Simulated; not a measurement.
Coverage and cell size: O on the 1x1 (110) surface of bcc Mo, one adsorbate a cell, in each cell the lowest of the starts that converged. Energies against ½ O2(g), without dispersion, zero-point or thermal terms; small cells hold the layer to their symmetry. A negative adsorption energy means that the adsorbate is more stable on the surface than in its reference.

All values below come from PBE (plane waves to 420 eV, PAW).

```tsv
area an adsorbate, end state	atoms	E_ads (eV)	height (Å)	Δ work function (eV)	rough cost
7 Å², bonded to 3 Mo	5	-3.71	1.17	1.98	about 120 core-seconds (a rough figure)
14 Å², bonded to 3 Mo	9	___	1.16	___	about 6 core-minutes (a rough figure)
28 Å², bonded to 3 Mo	17	-4.18	1.17	0.05	around 6 core-minutes (rough)
```

Fill in the missing entries.


- 14 Å², bonded to 3 Mo, E_ads (eV): -4.04
- 14 Å², bonded to 3 Mo, Δ work function (eV): 0.51
